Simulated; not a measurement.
# MoCl6, element substitutions

Take MoCl$_{6}$ (space group P-31m, No. 162; a = 6.128 Å, c = 5.492 Å; a cell from a computed database, its experimental status unchecked) as the base.

Each row replaces one element on all its sites; cell and atoms are relaxed.

Computed with PBEsol (PAW, no spin-orbit coupling).

Q: Only one of these keeps a band gap. Which?
(A) Mo → W
(B) Mo → Re
(C) Cl → S

A: A, Mo → W. Computed: Mo → Re: zero; Mo → W: 1.57 eV; Cl → S: zero

Other magnetic orders, which the real material may have, were not ruled out. With W present, leaving out spin-orbit coupling can change the band edges. Whether these cells are dynamically stable was not tested. As relaxed here, ReCl6, WCl6 and MoS6 are hypothetical phases, not in the database extracts checked. No Hubbard U is applied, and correlation can decide whether such a compound is a metal. Spin-polarised in the final run: ReCl6; the other runs are not. MoS6 changed shape or symmetry markedly on relaxing and may have left the parent's structure type. MoS6 has a high density of states at the Fermi level and may be magnetic at this level.
